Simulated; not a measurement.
The parent structure is SrO in the rock salt structure (space group Fm-3m, No. 225; a = 5.122 Å). Axes: x, y, z lie along the cube axes.

Method: PBEsol, no spin-orbit coupling.

Before the change:

| Property | Result |
|---|---|
| Band gap | 3.20 eV |
| Electron mass | 1.2 mₑ along k, 0.39 mₑ across (at X) |

Perturbation: tensile biaxial strain of 3.00 % in the plane normal to [001], as in epitaxy on a mismatched substrate; the out-of-plane cell vector and the atoms relax.

Problem. How does this affect the band gap, electron mass and ratio −ε⊥/ε∥?

Solution. The band gap shrinks by 0.184 eV, from 3.20 eV to 3.01 eV; the electron mass goes from 1.2 mₑ along k, 0.39 mₑ across (at X) to 1.2 mₑ along k, 0.40 mₑ across (at X); the ratio −ε⊥/ε∥ is 0.49.

Effective masses come from finite differences of ±0.01 Å⁻¹. Along k means along the line from Γ to the band edge. No phonon test of stability was made.
